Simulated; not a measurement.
Where the default PAW files enter, the runs use the earlier of the program's two default sets.

Here is the system:

```yaml
crystal:
  lattice:
    - [2.96561, 0.00000, 0.00000]
    - [-1.48280, 2.56829, 0.00000]
    - [1.48280, 0.85610, 2.42141]
  atoms:
    - { symbol: Mg, position: [0.00000, 0.00000, 0.00000] }
    - { symbol: O, position: [0.00000, 0.50000, 0.50000] }
```

Space group of this cell: Fm-3m, rock salt. The cell is taken as given; by r2SCAN its mean pressure is 1.7 GPa.

All values below come from r2SCAN (plane waves, PAW).

The current runs along the normal of the first two printed vectors; no spin-orbit coupling. Scaled by the factor s: the length along the current (ions clamped). Meshes 14×14×14 and 12×12 across the current in all rows.

```
s     mean pressure (GPa)  slowest mid-gap decay constant κ (1/Å)
----  -------------------  --------------------------------------
0.97                  7.3                                   0.376
1.00                  1.7                                   0.363
1.03                 -3.2                                       ?
```

Take the slope of the slowest mid-gap decay constant κ against ln s from the two given rows, extrapolate to s = 1.03, and say what the run there gives.

Slope = (0.376 − 0.363) / ln 0.97 = -0.427 1/Å. The line gives 0.363 + (-0.427) × ln 1.03 = 0.350 1/Å. The run gives 0.349 1/Å, which agrees with the line to about 0.001 1/Å. A difference this small says nothing about curvature, since κ is rounded and read at the energy nearest mid-gap on a grid of 0.25 to 0.27 eV.
